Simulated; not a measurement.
BaTiO3 in the cubic perovskite type, held in plane at the (001) lattices named and relaxed along the normal at PBE; mostly the compressive side, with one row under slight tension. Symmetry holds the cells non-polar (P4/mmm), so the ferroelectric shifts of the ions that real BaTiO3 shows are absent. Left out are strains over 5 %, unequal in-plane strains and gaps under 0.1 eV.

Levels used, each named beside its values: PBE (plane waves to 420 eV, PAW); HSE06 with spin-orbit coupling (plane waves to 420 eV, PAW). Geometries and values that name no level are of the first. Values not marked SOC have no spin–orbit coupling; the runs are not spin-polarised; PBE gaps are too small against experiment. HSE06 ran on meshes of its own (4×4×4); its edges and gaps are taken over the mesh and over extra points off it, mostly where PBE has its edges.

| in-plane lattice of | in-plane strain (%) | HSE06+SOC gap (eV) |
|---|---|---|
| BaTiO3 -3 % | -3.000 | 3.14 |
| SrTiO3 | -2.060 | 3.14 |
| BaTiO3 -2 % | -2.000 | 3.14 |
| BaTiO3 -1 % | -1.000 | 3.14 |
| SrTiO3 +2 % | -0.1000 | 3.14 |
| KTaO3 | 0.1300 | 3.13 |

**Question.** Does y = a + b x describe these rows, with x the second column and y the third?

**Answer.** The values span 0.01 only, too little against rounding and scatter for a fit to tell much.
